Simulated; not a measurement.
Mg$_{2}$Ge under load (space group Fm-3m), r2SCAN with spin-orbit coupling, rigid bands. Condition of this run: hydrostatic pressure 2 GPa (the target of the relaxation). Band gap 0.35 eV, N_c = 1.09e19 cm⁻³ and N_v = 2.08e19 cm⁻³ at 300 K, conductivity masses of 0.261 mₑ (electrons) and 0.450 mₑ (holes). Take k_BT = 0.02585 eV.

**Question.** Find the intrinsic carrier density and the intrinsic Fermi level.

**Answer.** n_i = √(N_c N_v) exp(−E_g/2k_BT) = 1.51e19 × exp(−6.77) = 1.7e16 cm⁻³. The level lies (k_BT/2) ln(N_v/N_c) = 8 meV from mid-gap (positive towards the conduction band). Each 0.1 eV added to the gap lowers n_i by a factor of 6.9.

**Question.** What thermal injection velocity √(2k_BT/πm) limits a ballistic channel?

**Answer.** 1.05e7 cm/s for electrons and 8.02e6 cm/s for holes, a ratio of √(m_h/m_e) = 1.31, for dilute carriers.

**Question.** What built-in voltage has an abrupt junction with N_A = 1e17 and N_D = 1e17 cm⁻³, all dopants ionised?

**Answer.** V_bi = E_g/e − (k_BT/e) ln(N_c N_v/(N_A N_D)) = 0.35 − 0.02585 × 10.03 = 0.09 V, for the computed gap.

Rigid bands with the computed gap; masses take one relaxation time for all states.
